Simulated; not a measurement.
Take MgTe in the zinc blende structure (space group F-43m, No. 216; a = 6.509 Å) as the base. Axes: x, y, z lie along the cube axes.

All numbers come from PBE, without spin-orbit coupling.

Base values:

The gap character is direct at Γ.

Modification: the cell is compressed by 2.50 % along z with no lateral relaxation, atoms relaxed at fixed cell.

**Question.** What does the calculation give for the gap character and stress after the change?

**Answer.** The gap character is still direct at Γ; the stress (xx, yy, zz, yz, xz, xy; compression positive) comes out as (0.77, 0.77, 1.11, 0.00, 0.00, 0.00) GPa.

With Te present, leaving out spin-orbit coupling can change the band edges. The cells carry an imposed strain or load. Whether these cells are dynamically stable was not tested. Labels are those of the standard path for the cell's own space group.
